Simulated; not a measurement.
Structure of liquid or glassy (it is in mid-quench) In9Ga9Zn9O36 (periodic cell): The frame is taken from the quench, at a set temperature of 1667 K (mean kinetic temperature of the ramp that ends there 1753 K), run with the CHGNet potential and a short-range wall. O atoms were pushed apart under 1.9 Å during the dynamics, to hinder bonds among them. The volume is set by the preparation, not predicted. It is a model cell: composition and starting density were chosen by hand, and all elements were melted together. The stretch lasted under a few ps.

```
CELL_PARAMETERS angstrom
      9.31575     0.00000     0.00000
      0.00000     9.31575     0.00000
      0.00000     0.00000     9.31575
ATOMIC_POSITIONS crystal
  In 0.12086 0.30736 0.65374
  In 0.82414 0.33739 0.96347
  In 0.56775 0.99884 0.83509
  In 0.12547 0.47862 0.34472
  In 0.60972 0.63710 0.06247
  In 0.28138 0.79409 0.00442
  In 0.44490 0.28731 0.14633
  In 0.98898 0.77817 0.41402
  In 0.82066 0.14149 0.73152
  Ga 0.84224 0.18974 0.38380
  Ga 0.91414 0.99510 0.11746
  Ga 0.41440 0.75735 0.34401
  Ga 0.48103 0.09636 0.45625
  Ga 0.62334 0.99158 0.17761
  Ga 0.16850 0.10516 0.92973
  Ga 0.21377 0.44233 0.96510
  Ga 0.16242 0.14963 0.29219
  Ga 0.79038 0.54380 0.32857
  Zn 0.97028 0.65041 0.03078
  Zn 0.56332 0.62599 0.78567
  Zn 0.51630 0.30947 0.70513
  Zn 0.50689 0.42370 0.42194
  Zn 0.63909 0.83062 0.54309
  Zn 0.23546 0.64940 0.67980
  Zn 0.25023 0.92602 0.56402
  Zn 0.93581 0.83039 0.76810
  Zn 0.81675 0.50134 0.66525
  O  0.98066 0.13412 0.93963
  O  0.51027 0.08906 0.05167
  O  0.50974 0.77193 0.89525
  O  0.55029 0.49533 0.63100
  O  0.54246 0.58361 0.30786
  O  0.91274 0.35288 0.71618
  O  0.19045 0.31818 0.19799
  O  0.43777 0.78456 0.54159
  O  0.74488 0.55972 0.87297
  O  0.69817 0.44178 0.14335
  O  0.19137 0.69866 0.32847
  O  0.02516 0.26203 0.41419
  O  0.81036 0.67984 0.49137
  O  0.76489 0.39431 0.45355
  O  0.28124 0.04636 0.40877
  O  0.72344 0.12458 0.53157
  O  0.54565 0.93844 0.36005
  O  0.25332 0.45875 0.57083
  O  0.17148 0.06517 0.11682
  O  0.99036 0.00752 0.34419
  O  0.47550 0.12555 0.67635
  O  0.67456 0.23723 0.87250
  O  0.27410 0.27753 0.86104
  O  0.74077 0.90197 0.73179
  O  0.44140 0.79771 0.16054
  O  0.00784 0.46691 0.98053
  O  0.94393 0.61662 0.23412
  O  0.08594 0.80484 0.61590
  O  0.97542 0.85521 0.95688
  O  0.78463 0.13641 0.18212
  O  0.03521 0.09996 0.64795
  O  0.27009 0.93316 0.83445
  O  0.19789 0.63592 0.87327
  O  0.75157 0.87372 0.10938
  O  0.39348 0.48960 0.05725
  O  0.45064 0.23897 0.35233
```

All values below come from PBE, scalar-relativistic without spin-orbit coupling (plane waves to 420 eV, PAW). Sampling: the zone centre alone; Fermi-Dirac width 0.1 eV; no spin polarisation.

Question: What static pressure (without the ions' kinetic part) does the frame have on this sampling and cutoff?

Answer: 3.79 GPa

Question: List the forces that the calculation returns.

Answer: 
```csv
atom,Fx,Fy,Fz
In1,-0.10,-1.66,-0.02
In2,2.94,3.14,3.44
In3,-2.32,-0.64,2.01
In4,0.74,-0.34,-0.32
In5,-0.69,0.00,1.53
In6,0.84,0.90,0.13
In7,0.09,1.08,-3.02
In8,1.34,2.51,-1.20
In9,2.40,-1.14,-1.94
Ga10,-0.61,-0.06,0.26
Ga11,2.03,-0.13,-0.88
Ga12,-0.61,-1.60,0.83
Ga13,0.76,-3.05,4.11
Ga14,-1.34,0.60,1.10
Ga15,2.29,-0.86,-2.15
Ga16,-0.13,0.45,0.38
Ga17,-1.69,-1.52,1.34
Ga18,-3.15,-1.51,-0.17
Zn19,-0.58,2.15,-0.92
Zn20,-0.11,-1.23,-2.50
Zn21,0.46,1.83,0.70
Zn22,1.02,0.87,1.40
Zn23,1.31,0.02,0.08
Zn24,0.16,-0.09,-1.54
Zn25,-0.71,0.07,1.58
Zn26,0.49,0.36,-1.12
Zn27,-2.82,2.87,-1.94
O28,-3.62,0.78,0.00
O29,-0.77,0.20,-0.27
O30,-0.36,1.25,0.64
O31,0.09,-0.86,0.62
O32,0.12,1.65,0.60
O33,1.68,-1.68,1.42
O34,1.51,2.40,-0.62
O35,-1.74,-0.32,1.27
O36,0.28,0.43,-0.22
O37,0.71,-0.09,-0.10
O38,1.35,-0.17,0.31
O39,1.41,1.86,-0.07
O40,-1.30,0.15,0.94
O41,0.08,-0.33,-0.98
O42,0.80,-0.46,1.18
O43,-0.67,-0.48,-1.33
O44,1.92,0.08,-0.31
O45,-0.66,0.93,-0.90
O46,0.41,-2.37,0.27
O47,-1.08,-1.50,-1.55
O48,-1.09,-1.71,-1.95
O49,-3.25,-2.24,-2.41
O50,-1.22,0.04,-0.17
O51,0.16,-0.02,-0.80
O52,-0.39,0.31,-2.05
O53,1.40,-1.73,0.13
O54,0.41,0.02,0.90
O55,0.11,-1.15,0.55
O56,1.20,-1.49,2.44
O57,-0.26,1.30,1.49
O58,0.54,-0.22,0.67
O59,-0.28,2.25,0.15
O60,0.14,-1.28,0.91
O61,0.22,-2.53,-0.40
O62,-0.19,-0.55,-0.51
O63,0.28,4.49,-0.99
```
(forces in eV/Å)
